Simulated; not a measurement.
Consider FeS2 (space group Pnnm, No. 58; a = 4.367 Å, b = 5.333 Å, c = 3.344 Å; non-magnetic). Axes: x, y, z lie along a, b, c of the conventional cell.

The values are results of PBEsol, no SOC, earlier PAW set, not measurements.

It is then changed as follows: a pure shear with ε_xy = ε_yx = -0.0293, atoms relaxed at fixed cell.

Question: Predict the stress tensor and what it implies for the stiffness.

Answer: Stress of the strained cell less that of the base (GPa, compression positive):
```
   0.63    9.50    0.00
   9.50    0.93    0.00
   0.00    0.00    0.58
```

Then −Δσ/γ with γ = 2ε = -0.0586 gives secant stiffness values (nonlinear terms included at this strain): C66 ≈ 162 GPa.

As a check, the harmonic strain energy −½ V₀ Δσ:ε is 23 meV/atom; the computed energy rise is 23 meV/atom.

Whether these cells are dynamically stable was not tested. Seeded moments were not kept for the base. The final runs are not spin-polarised.
